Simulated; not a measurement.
The slab is beta-cristobalite SiO2(100) with geminal silanols, 2x2 cell, lowest Si atoms H-capped and held; cell 10.3 x 10.3 Å; in-plane lattice constant set by hand; about 5 Å thick over the host's atoms, 20 atoms held. Computed with PBE-D3(BJ) (plane waves to 420 eV, PAW). Sampling: 1x1x1 k points. The slab states were run without spin polarisation. No spin-orbit coupling. Slab thickness, cell and mesh are as stated and are not converged limits. No zero-point or entropy terms are included. Each state was relaxed from one prepared geometry.

One SnCl4 a cell is brought to beta-cristobalite SiO2(100) with geminal silanols. Relaxed result near the molecule:

| atom | x (Å) | y (Å) | z (Å) |
|---|---|---|---|
| H(37) | 1.507 | 9.567 | 7.180 |
| H(47) | 6.508 | 9.684 | 7.310 |
| H(49) | 6.510 | 4.384 | 7.213 |
| O(50) | 4.057 | 5.978 | 6.698 |
| H(51) | 3.131 | 5.630 | 6.499 |
| Sn(a0) | 4.073 | 6.595 | 9.045 |
| Cl(a1) | 4.180 | 4.252 | 9.191 |
| Cl(a2) | 2.028 | 7.601 | 8.465 |
| Cl(a3) | 6.060 | 7.717 | 8.476 |
| Cl(a4) | 4.045 | 7.100 | 11.335 |

What is the adsorption energy against the free SnCl4 and the slab before, and how much of it is dispersion?

-0.65 eV (negative: bound); the D3 term gives -0.54 eV of it. Bonds to the surface: O(50)-Sn(a0) 2.43 Å.

The cristobalite slab is an idealised model of a hydroxylated silica surface, not a relaxed bulk phase.
